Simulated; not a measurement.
**A computed series for TlBiS2: response to strain**

Base system: TlBiS2 (space group R-3m, No. 166; a = 4.085 Å, c = 21.696 Å (hexagonal axes)). Axes: x lies along a and z along c of the hexagonal cell.

Strains are applied to the cell and any free atomic positions relax.

The values are results of PBEsol, no spin-orbit coupling, not measurements.

Notes on the quantities. pressure: mean of the normal stresses, compression positive.

| variant | electron mass | pressure | volume per atom | hole mass |
|---|---|---|---|---|
| base | 0.071 mₑ along c, 0.14 mₑ across (at Γ) | -0.01 GPa | 26.13 Å³ | 0.075 mₑ along c, 0.15 mₑ across (at Γ) |
| uniaxial strain ε_xx = +0.60 % | 0.077 mₑ along z, 0.14 mₑ across (at Γ) | -0.29 GPa | 26.29 Å³ | 0.082 mₑ along z, 0.16 mₑ across (at Γ) |
| uniaxial strain ε_xx = +1.20 % | 0.14 mₑ along x, 0.15 mₑ along y, 0.082 mₑ along z (at Γ) | -0.57 GPa | 26.45 Å³ | 0.16 mₑ along x, 0.16 mₑ along y, 0.088 mₑ along z (at Γ) |
| uniaxial strain ε_xx = +1.80 % | 0.14 mₑ along x, 0.15 mₑ along y, 0.086 mₑ along z (at Γ) | -0.84 GPa | 26.60 Å³ | 0.17 mₑ along x, 0.16 mₑ along y, 0.094 mₑ along z (at Γ) |
| uniaxial strain ε_xx = +2.40 % | 0.13 mₑ along x, 0.15 mₑ along y, 0.091 mₑ along z (at Γ) | -1.11 GPa | 26.76 Å³ | 0.18 mₑ along x, 0.16 mₑ along y, 0.100 mₑ along z (at Γ) |
| uniaxial strain ε_xx = +3.00 % | 0.13 mₑ along x, 0.16 mₑ along y, 0.095 mₑ along z (at Γ) | -1.36 GPa | 26.92 Å³ | 0.18 mₑ along x, 0.16 mₑ along y, 0.11 mₑ along z (at Γ) |

Spin-orbit coupling, missing from the scalar runs, can matter with Bi and Tl. The levels and masses belong to the bands next to the band gap. Effective masses come from finite differences of ±0.01 Å⁻¹. Stability against distortions was not tested.
